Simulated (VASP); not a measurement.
GaN: band gap against strain

GaN (wurtzite, P6_3mc, 11.115 Å³/atom and stress up to 0.24 GPa in the relaxed cell, c along z) under an equal strain ε along x and y, with z held. LDA in VASP (plane waves, PAW), 600 eV, 12×12×6 Γ-centred mesh, Gaussian smearing 0.05 eV; ions are relaxed, or left where forces stay under 0.02 eV/Å, within the symmetry of each cell. Gaps are the smallest on the run's k-mesh, which can miss an edge that lies off it, without spin-orbit coupling; in all rows the valence edge lies at Γ and the conduction edge at Γ.

Here s stands for strain and Eg for gap.

| strain (%) | gap (eV) |
|---|---|
| 0.00 | 2.113 |
| 0.50 | 2.062 |
| 1.00 | 1.994 |
| 1.50 | 1.913 |
| 3.00 | ? |

Taking a straight line for Eg over the 4 complete rows: Means: s 0.75000, Eg 2.0205. About the means, the sum of products is -0.16700 and the sum of squares of s is 1.2500; the slope is their ratio. Least squares gives Eg = 2.1207 - 0.13360·s. Residuals (row less fit): -0.0077, 0.0081, 0.0069, -0.0073; standard error 0.0106 (degrees of freedom: 2). Over these rows the gap moves by -13.4 ± 1.0 eV per unit strain.

**Question.** What does the fit predict for Eg at s = 3.00, and how far is the calculated value from it?

**Answer.** Eg = 2.1207 - 0.13360 × 3.0 = 1.7199 eV. The calculation gives 1.676 eV, 0.0439 eV below the prediction (10.0 % of the range of Eg in the table). The row lies outside the fitted rows, so this is an extrapolation. From the scatter of the fitted rows alone, a prediction at this place has a standard error of 0.0245 eV, so the miss is 1.8 times that.

A polynomial of degree 2 through the 6 other runs of the series gives 1.658 there, nearer to the calculated value than the line but now below it. The slope steepens over the first 1 % of strain and hardly changes on average from there to 3 %, which looks more like a kink than steady curvature. Both edges stay at Γ in all rows, so no other valley takes over; the likely cause is a change of the topmost valence band at Γ, since tensile strain in the plane raises the p_z-like state relative to the p_x, p_y-like pair. Rows are the converged runs of the series near zero and its far end; series whose fitted rows scatter by over a few per cent of the range, aren't shown in this form, nor equations of state whose B0' disagrees with the runs' pressures. Most that stay on the fit to the last digits aren't either.
